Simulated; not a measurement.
**TaC: response to strain**

Base system: TaC in the rock salt structure (space group Fm-3m, No. 225; a = 4.462 Å). Axes: x, y, z lie along the cube axes.

Strains are applied to the cell and any free atomic positions relax; under biaxial strain the out-of-plane vector relaxes too; under stress the whole cell relaxes.

Level of theory: plane-wave PAW DFT at the r2SCAN level (unnamed code 500 eV), scalar-relativistic without spin-orbit coupling.

Notes on the quantities. energy relative to the base: free energy F; pressure: mean of the normal stresses, compression positive.

```csv
change,volume per atom,energy relative to the base,space group,pressure
base,11.11 Å³,0 meV/atom,Fm-3m (No. 225),0.0 GPa
"biaxial strain +2.28 %, plane normal [001], relaxed out of plane",11.52 Å³,+27 meV/atom,I4/mmm (No. 139),-10.8 GPa
isotropic strain −0.81 %,10.84 Å³,?,Fm-3m (No. 225),?
isotropic strain +0.57 %,11.30 Å³,+3.4 meV/atom,Fm-3m (No. 225),-5.6 GPa
uniaxial strain ε_xx = −0.74 %,11.02 Å³,+1.4 meV/atom,I4/mmm (No. 139),2.6 GPa
uniaxial strain ε_yy = −2.99 %,10.77 Å³,+25 meV/atom,I4/mmm (No. 139),11.6 GPa
uniaxial strain ε_zz = +0.70 %,11.18 Å³,+1.2 meV/atom,I4/mmm (No. 139),?
"uniaxial stress, 5 GPa compression along x",11.05 Å³,?,I4/mmm (No. 139),–
"uniaxial stress, 8 GPa compression along z",11.03 Å³,+3.1 meV/atom,I4/mmm (No. 139),–
tensor shear ε_yz = −0.91 %,11.11 Å³,+2.0 meV/atom,Immm (No. 71),0.0 GPa
```

Task: Complete the table.

Result: 
- isotropic strain −0.81 %, energy relative to the base: +7.1 meV/atom
- isotropic strain −0.81 %, pressure: 8.7 GPa
- uniaxial strain ε_zz = +0.70 %, pressure: -2.3 GPa
- uniaxial stress, 5 GPa compression along x, energy relative to the base: +1.3 meV/atom

Without a gap, meshes like the base's 18×18×18 leave anisotropic stresses uncertain by several tenths of a GPa, and small strain energies with them. Stability under load was not tested beyond the relaxation. The final runs are not spin-polarised. An odd electron count without spin: TaC.
